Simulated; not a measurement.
Consider a 16-atom supercell of AgBr in the rock salt structure (space group Fm-3m, No. 225; a = 5.8409 Å) at its relaxed geometry.

All numbers come from DFT with PBE, PAW potentials and a 420 eV plane-wave cutoff, spin-orbit coupling left out.

Before the change:

* **Pressure**: 0.0 GPa

The change: one Br atom is replaced by F, atoms relaxed at fixed cell, starting from a slightly rattled geometry.

**Question.** What does the calculation give for the pressure after the change, and does F stay at the centre of its six Ag neighbours?

**Answer.** The pressure hardly moves (from 0.0 GPa to -0.1 GPa). F doesn't stay at the centre: it moves off its lattice site towards three of the Ag atoms, which end 2.33, 2.35 and 2.37 Å away.

The cell is small, so the values are those of an ordered compound at a high defect concentration; dilute-limit values will differ. The defect cell was run spin-polarised and ends with 0.0 μB, as expected when one halide ion replaces another.
